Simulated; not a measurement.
## SrTiO3 (within 0.1 Å of Pm-3m, No. 221, 10 atoms in the cell; start COD 2310687)

Method: PBE (PAW).

Settings: plane-wave cutoff 520 eV, 10×10×10 k mesh, Fermi–Dirac smearing 0.01 eV, no spin polarisation, scalar-relativistic PAW data made under PBE.

Cell (measured lattice):

```xyz
10
Lattice="-2.7555 2.7555 3.8980 2.7555 -2.7555 3.8980 2.7555 2.7555 -3.8980" Properties=species:S:1:pos:R:3 pbc="T T T"
Sr     0.0000     2.7555     1.9490
Sr     2.7555     0.0000     1.9490
O      0.0000     0.0000     1.9490
O      0.0000     0.0000     5.8470
Ti     0.0000     0.0000     0.0000
Ti     0.0000     0.0000     3.8980
O      1.3507     4.1062     0.0000
O      1.4048     1.3507     0.0000
O      1.4048    -1.3507     3.8980
O      1.3507     1.4048     3.8980
```

| Item | Value |
|---|---|
| band gap | 1.91 eV |

Note: the file's cell can be that of a phase stable at another temperature; cell and atoms aren't relaxed at this level (pressure 5.5 GPa).

Spin–orbit coupling is not included.

It cost around 30 core-seconds (rough) of CPU time.

The program is a code for electronic structure.
